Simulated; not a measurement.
Starting geometry of a relaxation of a model of amorphous Sn12Sb12S36, as a machine-learned potential (CHGNet) left it. It is a model cell: composition and starting density were chosen by hand, and all elements were melted together.

```xyz
60
Lattice="11.8560 0.0000 0.0000 0.0000 11.8560 0.0000 0.0000 0.0000 11.8560" Properties=species:S:1:pos:R:3 pbc="T T T"
Sn     7.1527     2.1975     0.0640
Sn    11.8216    11.5901     5.5017
Sn     8.6882     7.7285     7.9892
Sn     9.7830     3.9889     9.0273
Sn     1.0333     9.2362     1.6712
Sn     3.2506     5.2195     3.1709
Sn     5.6046     7.0195     6.0334
Sn     0.6357     6.8375    10.1503
Sn    11.2464     3.0716     0.3100
Sn     5.8534    10.9052     6.2020
Sn     5.8841     4.0079     7.9711
Sn    11.6445     4.4877     6.0249
Sb    10.7175    10.1932    10.6246
Sb     4.3556     9.0242     9.7718
Sb     7.0383     6.0452    10.7303
Sb     2.8136     0.9316     2.1111
Sb     1.8614     7.8134     6.0297
Sb     1.5665     0.8821     9.3565
Sb     3.0795     2.5603     6.4929
Sb     9.0804     0.5105     7.8864
Sb     8.4189    11.2862     2.3865
Sb     7.5731     5.3960     2.4676
Sb    10.1680     7.7274     4.2987
Sb     3.2301     4.1137    10.5619
S      9.5948     5.2768     3.9042
S      0.6815     7.3610     3.4748
S      5.0894     6.9465     8.6532
S      2.9948     5.6281     6.1079
S      7.9859     5.2853     7.1751
S     10.5465    10.4050     7.6550
S      4.0207     7.3766     1.9039
S      2.7140     7.7421     0.3618
S      7.3091     2.3698     9.3532
S      5.4370     1.9751     6.1454
S      3.6680     1.6627    10.3672
S      1.8492     4.0550     0.7258
S      8.7550    11.5189    11.8037
S     10.9124     8.2290     0.2698
S      7.4759     7.9357     2.2208
S     10.9198     7.0402     6.6356
S     10.5664    10.3928     3.0925
S      9.0850     5.0561    11.6371
S     10.5885     1.5340     9.7113
S      9.0655     1.9388     2.6552
S      0.4618     4.4177     8.5839
S      2.4489     0.1069     7.2114
S      5.4583     1.6426     2.4352
S      5.8467     5.1544     4.3134
S     10.3358     1.8359     6.2209
S      5.1283    11.5714     1.8469
S      2.2051     2.6190     4.1887
S      4.0358     8.8035     5.2561
S      1.8866     8.6056     8.7684
S      5.4186     4.4855     0.0893
S      6.1373    10.3927     8.7094
S      7.0399     8.2462     0.2403
S      2.0505    10.8115     3.3850
S     11.1190     1.8089     2.5398
S      7.5302     8.6622     5.7582
S      0.8816    11.1790    11.7769
```

Method: PBE-D3(BJ), scalar-relativistic without spin-orbit coupling (plane waves to 420 eV, PAW). Sampling: one k-point at (1/4, 1/4, 1/4); Fermi-Dirac width 0.05 eV; no spin polarisation. The cell may change its volume and shape.

Bonds are counted up to Sn-Sn 3.34 Å, Sn-Sb 3.34 Å, Sn-S 3.02 Å, Sb-Sb 3.34 Å, Sb-S 2.92 Å, S-S 2.39 Å.

What does the relaxation do?

The energy falls by 134 meV/atom in 61 steps, and the largest force component goes from 1.03 to 0.030 eV/Å. The run converged. The volume changes by -8.1 %, to 1531.3 Å³ (the energy change holds a step of up to some meV/atom where a fresh plane-wave basis is taken at the new cell). Stress components of up to 0.0 GPa stay. Mean coordination at one set of cut-offs (metal atoms count anions alone where O, N, F or Cl are present): Sn 3.92 to 4.17, Sb 3.08 to 3.67, S 2.56 to 2.67.

Which 12 atoms move most, and how (Å, apart from the cell's own change and a common shift)?


```json
[
 {"atom": "S53", "dx": "1.61", "dy": "2.01", "dz": "0.34"},
 {"atom": "S28", "dx": "-0.33", "dy": "1.77", "dz": "1.84"},
 {"atom": "Sn12", "dx": "1.89", "dy": "1.46", "dz": "0.15"},
 {"atom": "S42", "dx": "-1.01", "dy": "-1.96", "dz": "0.82"},
 {"atom": "Sb17", "dx": "0.49", "dy": "1.78", "dz": "0.88"},
 {"atom": "S56", "dx": "0.74", "dy": "-1.62", "dz": "-0.03"},
 {"atom": "Sn1", "dx": "-0.35", "dy": "-1.66", "dz": "-0.53"},
 {"atom": "S39", "dx": "-0.49", "dy": "-1.46", "dz": "0.06"},
 {"atom": "S37", "dx": "-0.57", "dy": "-1.07", "dz": "0.88"},
 {"atom": "S48", "dx": "-1.03", "dy": "0.89", "dz": "0.55"},
 {"atom": "Sb22", "dx": "0.18", "dy": "-1.12", "dz": "0.85"},
 {"atom": "Sb15", "dx": "-0.12", "dy": "-1.38", "dz": "0.09"}
]
```
